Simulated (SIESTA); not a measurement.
**Several settings converged on a (001) slab of WS2 (cut from a parent of space group no. 194; 6 atoms in the cell)**

```
WS2
1.0
    3.14055     0.00000     0.00000
   -1.57028     2.71980     0.00000
    0.00000     0.00000    23.28589
W S
2 4
Direct
  0.66667   0.33333   0.63187
  0.33333   0.66667   0.36813
  0.66667   0.33333   0.43565
  0.33333   0.66667   0.69939
  0.33333   0.66667   0.56435
  0.66667   0.33333   0.30061
```

Base method: GGA PBE, numerical atomic orbitals DZP, PseudoDojo PBE standard norm-conserving potentials (rewritten from UPF to PSML) in SIESTA 5.4.2.

Base settings: XC.functional = GGA; XC.authors = PBE; potentials = PseudoDojo PBE standard; PAO.BasisSize = DZP; PAO.EnergyShift = 0.01 Ry; MeshCutoff = 350 Ry; kgrid.MonkhorstPack = 4 4 1; OccupationFunction = FD; ElectronicTemperature = 50 meV; MaxSCFIterations = 150.

Core times come from one kind of shared machine, to one figure; runs under 30 s give none.

**The vacuum**

The mesh stays at the base's, so the ladder's end is converged at best in this setting alone.

Only quantities that move along the ladder and can be compared are tabulated; forces are left out, as grid noise moves with the cell.

SIESTA's orbitals end at a finite radius. While those of neighbouring slabs overlap across the vacuum, basis-set superposition lowers the energy too, so the small vacuum that suffices here belongs to this basis and does not show the true range of the slabs' attraction, nor does PBE describe its dispersion part.

| vacuum between outermost atoms (Å) | free energy less the last step's (meV/atom) |
|---|---|
| 3.0 | -16.45 |
| 4.0 | -13.36 |
| 5.0 | 0.00 |
| 7.0 | 0.03 |
| 10.0 | 0.01 |
| 14.0 | -0.07 |
| 20.0 | 0.00 |
| 30.0 | 0.00 |

Smallest vacuum between outermost atoms (Å) that holds the free energy within 0.5 meV/atom of the last step, with all finer ones: 5.0; the step before is off by 13 meV/atom.

**The k-point mesh**

Only quantities that move along the ladder and can be compared are tabulated.

```tsv
kgrid.MonkhorstPack	free energy less the last step's (meV/atom)	largest difference of a force vector from the last step's (eV/Å)	core time / last (rough)
2 2 1	348.46	0.619	0.5
4 4 1	-18.64	0.068	–
5 5 1	0.04	0.004	–
7 7 1	-0.37	0.002	0.5
9 9 1	0.05	0.001	0.5
12 12 1	0.00	0.000	0.6
16 16 1	0.00	0.000	0.7
23 23 1	0.00	0.000	1
```

Coarsest kgrid.MonkhorstPack that holds the free energy within 5 meV/atom of the last step, with all finer ones: 5 5 1; the step before is off by 19 meV/atom.

Coarsest kgrid.MonkhorstPack that holds the forces within 0.01 eV/Å of the last step, with all finer ones: 5 5 1; the step before is off by 0.068 eV/Å.

**The cutoff of the real-space grid**

The mesh stays at the base's, so the ladder's end is converged at best in this setting alone.

Only quantities that move along the ladder and can be compared are tabulated.

```csv
MeshCutoff,free energy less the last step's (meV/atom),largest difference of a force vector from the last step's (eV/Å),core time / last (rough)
175 Ry (188 Ry used),-1.41,0.019,–
210 Ry (215 Ry used),-0.95,0.009,–
245 Ry (294 Ry used),-0.29,0.015,–
298 Ry (319 Ry used),-0.41,0.015,–
350 Ry (372 Ry used),-0.28,0.008,–
420 Ry (423 Ry used),-0.06,0.008,0.5
525 Ry (535 Ry used),-0.03,0.010,0.6
700 Ry (752 Ry used),0.00,0.000,1
```

Coarsest MeshCutoff that holds the free energy within 0.5 meV/atom of the last step, with all finer ones: 245 Ry (294 Ry used); the step before is off by 0.95 meV/atom.

Coarsest MeshCutoff that holds the forces within 0.005 eV/Å: not settled: the last two steps still differ by 0.010 eV/Å, over half the tolerance, so the ladder does not show it.

On the base run: the starting cell has typed, rounded lattice constants, without a prior relaxation at this level. The slab is cut from that crystal, and its faces are unrelaxed. Its lattice was rescaled by up to half a per cent. Spin polarisation is off. Values carry the incompleteness of an atom-centred basis.
